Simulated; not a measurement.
A structure of antipolar orthorhombic HfO2 with Mg and one O vacancy, 48 sites off equilibrium:

```xyz
47
Lattice="10.2116 0.0000 0.0000 0.0000 10.0935 0.0000 0.0000 0.0000 5.2687" Properties=species:S:1:pos:R:3 pbc="T T T"
Mg     4.0259     1.2847     2.3477
Hf     8.8810     1.1815     2.4301
Hf     1.1271     8.8061     2.7022
Hf     6.2977     8.9098     2.8277
Hf     3.8557     8.8565     5.1992
Hf     8.9012     8.9574     5.0902
Hf     1.2600     1.2659     0.3706
Hf     6.3392     1.1251     0.1908
Hf     1.3416     3.8905     2.8374
Hf     6.4113     3.8524     2.8093
Hf     3.8489     6.1586     2.4635
Hf     8.8864     6.2019     2.4395
Hf     1.2677     6.2126     0.1760
Hf     6.3700     6.1895     0.1759
Hf     3.8350     3.7932     5.0233
Hf     8.9778     3.8730     5.0697
O      5.1204     4.8174     1.3720
O     10.2264     4.8858     1.3421
O      0.0209     5.3007     3.8814
O      5.1218     5.2301     3.9013
O      2.5704     5.3151     3.9979
O      7.6816     5.2697     4.0035
O      2.5536     4.8149     1.2309
O      7.6762     4.8367     1.2482
O      7.6467     0.2117     3.8853
O      2.4794     9.8745     1.4798
O      7.6339     9.8710     1.3569
O     -0.0777     9.9119     1.3110
O      5.1165     9.8315     1.3032
O      4.9569     0.1604     4.0677
O     10.3978     0.2138     4.0387
O      3.1101     2.9048     3.2872
O      8.2941     2.9365     3.3016
O      1.9666     7.1557     1.9077
O      7.0315     7.1776     1.9674
O      4.5137     7.1611     0.7023
O      9.6621     7.2674     0.7064
O      0.6271     2.9577     4.6277
O      5.6986     2.8679     4.5510
O      0.5313     2.1954     1.9937
O      5.8508     2.1492     1.9036
O      4.5067     7.8844     3.3533
O      9.5364     7.9586     3.3065
O      1.9665     8.1369     4.5271
O      7.0436     7.9561     4.6204
O      3.1310     2.0862     0.5844
O      8.3168     2.1169     0.6452
```

Method: PBE (plane waves to 420 eV, PAW). No spin–orbit coupling. Its k-point mesh 2×2×4, Fermi–Dirac width 0.01 eV.

Question: What forces act on the atoms (eV/Å, in the order given), and what is the pressure?

Answer: 
| atom | Fx | Fy | Fz |
|---|---|---|---|
| Mg1 | -0.004 | 0.098 | -0.040 |
| Hf2 | -0.060 | 0.017 | 0.080 |
| Hf3 | -0.030 | 0.048 | -0.062 |
| Hf4 | 0.076 | 0.158 | 0.034 |
| Hf5 | 0.149 | -0.055 | 0.062 |
| Hf6 | 0.114 | 0.021 | 0.019 |
| Hf7 | -0.127 | 0.153 | 0.216 |
| Hf8 | -0.095 | 0.003 | -0.030 |
| Hf9 | -0.065 | 0.075 | -0.045 |
| Hf10 | -0.133 | -0.025 | 0.013 |
| Hf11 | 0.032 | -0.114 | -0.005 |
| Hf12 | 0.155 | -0.159 | -0.026 |
| Hf13 | 0.050 | -0.051 | -0.033 |
| Hf14 | 0.179 | -0.060 | -0.044 |
| Hf15 | -0.076 | 0.068 | 0.126 |
| Hf16 | -0.178 | 0.021 | 0.083 |
| O17 | -0.053 | -0.082 | 0.013 |
| O18 | -0.007 | -0.062 | 0.059 |
| O19 | -0.015 | 0.094 | -0.062 |
| O20 | 0.059 | 0.108 | -0.041 |
| O21 | 0.011 | 0.094 | 0.040 |
| O22 | 0.005 | 0.109 | 0.051 |
| O23 | 0.013 | -0.053 | -0.064 |
| O24 | -0.018 | -0.106 | -0.073 |
| O25 | -0.034 | 0.125 | -0.047 |
| O26 | 0.077 | -0.080 | 0.101 |
| O27 | 0.046 | -0.155 | 0.085 |
| O28 | 0.108 | 0.021 | -0.131 |
| O29 | -0.111 | -0.011 | 0.014 |
| O30 | -0.248 | 0.146 | -0.065 |
| O31 | 0.164 | 0.116 | -0.095 |
| O32 | 0.073 | -0.147 | -0.028 |
| O33 | 0.073 | 0.003 | 0.062 |
| O34 | 0.031 | -0.033 | 0.071 |
| O35 | -0.058 | 0.001 | -0.057 |
| O36 | -0.027 | 0.034 | -0.063 |
| O37 | -0.075 | -0.023 | -0.030 |
| O38 | 0.105 | -0.079 | -0.074 |
| O39 | 0.110 | 0.015 | -0.021 |
| O40 | 0.069 | -0.081 | -0.084 |
| O41 | 0.003 | -0.057 | 0.014 |
| O42 | -0.114 | -0.009 | 0.102 |
| O43 | -0.102 | 0.000 | 0.063 |
| O44 | 0.069 | 0.269 | -0.057 |
| O45 | -0.027 | -0.033 | 0.006 |
| O46 | -0.093 | -0.302 | -0.006 |
| O47 | -0.025 | -0.019 | -0.025 |

Pressure: 0.28 GPa.
